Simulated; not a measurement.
Consider a 16-atom cell of (In,Cd)(P,S) started in the zinc blende structure, site fractions In 0.500, Cd 0.500, P 0.500, S 0.500, short-range order -0.17 among the nearest mixed sites (0 is random, a negative value favours unlike neighbours), space group P1 at the end. Its start:

```xyz
16
Lattice="0.0008 5.9573 5.9555 5.9561 0.0005 5.9558 5.9553 5.9568 0.0012" Properties=species:S:1:pos:R:3 pbc="T T T"
Cd    -0.0268     0.0066     0.0830
In     3.0148     2.9657     0.0752
Cd     2.9696     0.0367     2.9243
Cd     5.8893     3.0177     2.9405
In     0.0033     2.9340     2.9426
Cd     3.0663     5.9301     2.9596
In     3.0306     2.9871     5.9491
In     5.9053     5.9555     5.9381
P      1.4925     1.5022     1.4792
P      4.4629     4.4567     1.4772
S      4.4334     1.5208     4.4955
S      7.4421     4.4682     4.5084
S      1.4916     4.4167     4.4714
P      4.4682     7.4648     4.4779
P      4.4745     4.4562     7.4373
S      7.4433     7.4540     7.4031
```

The mixing enthalpy is taken against the end members in the zinc blende type (which need not be the stable form of CdS), relaxed in the same cell and mesh.

Computed with PBE (plane waves to 420 eV, PAW). Scalar-relativistic, without spin–orbit coupling; PBE gaps are too small against experiment. Its k-point mesh 4×4×4, Fermi–Dirac width 0.01 eV.

```json
[
 {"end member": "InP", "weight": "0.500", "volume per atom (Å³)": "26.46", "PBE gap (eV)": "0.44"},
 {"end member": "CdS", "weight": "0.500", "volume per atom (Å³)": "25.99", "PBE gap (eV)": "1.04"}
]
```

**Question.** Predict the alloy's volume, bond lengths, mixing enthalpy and gap.

**Answer.** 
* **volume per atom**: 26.47 Å³
* **Cd–S bonds (within 1.22 times the sum of covalent radii)**: 2.653 Å on average, from 2.618 to 2.684 (9)
* **In–P bonds (within 1.22 times the sum of covalent radii)**: 2.551 Å on average, from 2.487 to 2.588 (9)
* **Cd–P bonds (within 1.22 times the sum of covalent radii)**: 2.523 Å on average, from 2.493 to 2.581 (7)
* **In–S bonds (within 1.22 times the sum of covalent radii)**: 2.593 Å on average, from 2.531 to 2.638 (7)
* **mixing enthalpy per site of the first mixed sublattice**: 104 meV
* **departure of the mean lattice parameter from Vegard's line**: +0.3 %
* **PBE gap over the mesh and listed points off it**: 0.13 eV
* **gap bowing from this cell (PBE)**: 2.5 eV
